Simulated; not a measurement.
## Computed paths: interstitial H in rock-salt TaC, neutral cell

Defect migration in rock-salt TaC: interstitial H, neutral cell. Method: PBE, PAW (plane waves to 420 eV).

Cell of 64 host sites held at the relaxed PBE lattice; a 3×3×3 k-point mesh shifted by half a step; Fermi-Dirac width 0.10 eV, spin-restricted; finite-size errors left in. Static, classical nuclei. Spin-orbit coupling is left out. Sites that were not tried may lie lower.

Barriers: single points on a 4×4×4 k-point mesh shifted by half a step at the bands' geometries.

```
Route                                                                                        Start site over the lowest site run (eV)  Hop (Å)  Forward barrier (eV)  Backward barrier (eV)    Neighbours at the start                Neighbours at the saddle                        Saddle order  Forward, on the band's own sampling (eV)
-------------------------------------------------------------------------------------------  ----------------------------------------  -------  --------------------  ---------------------  -------------------------  --------------------------------------  ----------------------------------  ----------------------------------------
H moves alone to another site (a rearrangement that moves the defect's centre by under 1 Å)                                      0.00     0.83                  0.38                   0.04  C at 1.16; 3 Ta at 1.97 Å  C at 1.70, 3 C at 2.10; 3 Ta at 1.91 Å  not checked, on a symmetry element                                      0.33
```

Paths come from nudged elastic bands with a climbing image.  A band can be held on a symmetry element, so unchecked saddle points there may be too high. A further band (H moves alone to another site, 2.24 Å) gave 0.034 eV forward on its own sampling, 0.33 eV above the lowest site run, but the program raised a warning about an end point of the band, so it is not taken as a result. A further band (H moves alone to another site, 1.35 Å) gave 0.33 eV forward on its own sampling, 0.33 eV above the lowest site run, but a shoulder points to a second hump between its images, so it is not taken as a result.

The whole set of runs took around 18 core-hours (rough).
